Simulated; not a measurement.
K2S: strain along the normal

K2S (antifluorite, Fm-3m, 34.624 Å³/atom at rest) under an equal strain ε in the (111) plane with the normal axis free, as in a coherent film. PBE in a plane-wave DFT program (PAW, default set), 420 eV, 8×8×8 Γ-centred mesh, Fermi-Dirac smearing 0.05 eV; ions are relaxed within the symmetry of each cell.

Here s stands for strain and y for normal strain.

```
strain (%)  normal strain (%)
----------  -----------------
-2.50                       ?
-1.25                    1.10
-0.83                    0.73
-0.42                    0.38
0.00                     0.00
0.42                    -0.32
0.83                    -0.66
1.25                    -1.01
```

Fit y against s with a straight line, and predict the withheld value at s = -2.50.

Means: s 0, y 0.031. About the means, the sum of products is -4.0852 and the sum of squares of s is 4.8556; the slope is their ratio. Least squares gives y = 0.031 - 0.8413·s. Residuals (row less fit): 0.017, 0.001, -0.004, -0.031, 0.002, 0.007, 0.011; standard error 0.017 (degrees of freedom: 5). The slope, -0.84 ± 0.01, is the elastic response of the normal axis. At the withheld row, y = 0.031 - 0.8413 × (-2.50) = 2.134%. The calculation gives 2.28%, 0.146% above the prediction (4.4 % of the range of y, the withheld value included). The row lies outside the fitted rows, so this is an extrapolation. From the scatter of the fitted rows alone, a prediction at this place has a standard error of 0.027%, so the miss is 5.4 times that.

One order more, fitted to all 13 runs of the series, follows each within 0.02, so the miss is the next term of a smooth law. Rows are the converged runs of the series near zero and its far end; series whose fitted rows scatter by over a few per cent of the range, as at a crossing or softening among them, aren't shown in this form. Most that stay on the fit to the last digits aren't either.
